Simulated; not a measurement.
composition Si15As, cell Si60As4, brought to this temperature after a much hotter stage and still well above silicon's melting point, so not supercooled [in the run: it was liquid; mean temperature 2207 K (target 2340 K); density 2.47 g/cm³; mean pressure -0.7 GPa against a target of 0; one k-point, which a denser mesh shifts by 0.0 GPa in pressure and 0.09 eV/Å in forces]. The solute's share, one atom in sixteen, is far above doping levels in devices. Bonds are counted up to As-As 3.66 Å, As-Si 3.34 Å, Si-Si 3.30 Å.

### Question
What distribution of Si-As-Si angles does the program with PBE give?

### Answer
mean 98°, standard deviation 33°.
```csv
angle (°),p (1/°)
1.5,0.0000
4.5,0.0000
7.5,0.0000
10.5,0.0000
13.5,0.0000
16.5,0.0000
19.5,0.0000
22.5,0.0000
25.5,0.0000
28.5,0.0000
31.5,0.0000
34.5,0.0000
37.5,0.0001
40.5,0.0017
43.5,0.0051
46.5,0.0092
49.5,0.0100
52.5,0.0097
55.5,0.0089
58.5,0.0089
61.5,0.0072
64.5,0.0080
67.5,0.0081
70.5,0.0078
73.5,0.0080
76.5,0.0083
79.5,0.0104
82.5,0.0106
85.5,0.0103
88.5,0.0106
91.5,0.0101
94.5,0.0116
97.5,0.0107
100.5,0.0096
103.5,0.0100
106.5,0.0100
109.5,0.0094
112.5,0.0095
115.5,0.0087
118.5,0.0100
121.5,0.0080
124.5,0.0074
127.5,0.0073
130.5,0.0064
133.5,0.0067
136.5,0.0070
139.5,0.0070
142.5,0.0063
145.5,0.0058
148.5,0.0051
151.5,0.0040
154.5,0.0033
157.5,0.0043
160.5,0.0028
163.5,0.0028
166.5,0.0025
169.5,0.0018
172.5,0.0011
175.5,0.0008
178.5,0.0004
```
